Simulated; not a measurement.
rutile-type MgF2, cell Mg24F48, at 300 K and a fixed volume of 11.38 Å³/atom (total pressure 1.2 GPa in the classical run, on this k-sampling). Calculation: PBE (plane waves, PAW). k-points: Γ only. The nuclei were sampled twice by Langevin dynamics: as classical particles (2.4 ps), and as quantum particles by path-integral MD with a ring of 6 beads (0.7 ps). The classical run's thermal shifts were scaled from its mean of 303 K to the target. k_BT = 25.9 meV.

**Question.** Are classical nuclei good enough here for the energy and the pressure?

**Answer.** The quantum kinetic energy is 1.20 times 3k_BT/2; the total energy differs by +15 ± 1 meV/atom and the pressure by +0.37 ± 0.03 GPa. Classical nuclei err noticeably in both.
